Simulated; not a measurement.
Reference: CdSe (P6_3mc), PBE with spin-orbit coupling, rigid bands (plane waves, PAW); axes and stresses refer to this cell.

```
CELL_PARAMETERS angstrom
      4.30156     0.00000     0.00000
     -2.15078     3.72526     0.00000
      0.00000     0.00000     7.02198
ATOMIC_POSITIONS crystal
  Cd 0.33333 0.66667 0.99967
  Cd 0.66667 0.33333 0.49967
  Se 0.33333 0.66667 0.37533
  Se 0.66667 0.33333 0.87533
```

The Seebeck coefficient, n-type 1e19 cm⁻³ is -53 μV/K and the hole conductivity mass is 0.96 mₑ. The hole mass along x comes out as 0.88 mₑ.

```json
[
 {"Change": "hydrostatic pressure of -0.7 GPa (compression positive)", "Seebeck coefficient, n-type 1e19 cm⁻³": "-52 μV/K", "hole conductivity mass": "0.98 mₑ", "hole mass along x": "0.91 mₑ"},
 {"Change": "hydrostatic pressure of -1.4 GPa (compression positive)", "Seebeck coefficient, n-type 1e19 cm⁻³": "[?]", "hole conductivity mass": "[?]", "hole mass along x": "0.94 mₑ"},
 {"Change": "uniaxial stress along c of -0.7 GPa (compression positive)", "Seebeck coefficient, n-type 1e19 cm⁻³": "-52 μV/K", "hole conductivity mass": "0.80 mₑ", "hole mass along x": "0.66 mₑ"},
 {"Change": "uniaxial stress along c of 0.7 GPa (compression positive)", "Seebeck coefficient, n-type 1e19 cm⁻³": "[?]", "hole conductivity mass": "0.98 mₑ", "hole mass along x": "1.07 mₑ"}
]
```

What belongs in the gaps?


- hydrostatic pressure of -1.4 GPa (compression positive), Seebeck coefficient, n-type 1e19 cm⁻³: -51 μV/K
- hydrostatic pressure of -1.4 GPa (compression positive), hole conductivity mass: 1.01 mₑ
- uniaxial stress along c of 0.7 GPa (compression positive), Seebeck coefficient, n-type 1e19 cm⁻³: -53 μV/K

Masses are for dilute carriers at 300 K, harmonic means over directions unless an axis is named. Seebeck coefficients are for the stated density at 300 K, with one relaxation time for all states and whether or not that doping can be reached. Stresses and pressures are the targets of the relaxation.  The structure type is held under load, also where the real crystal would transform.
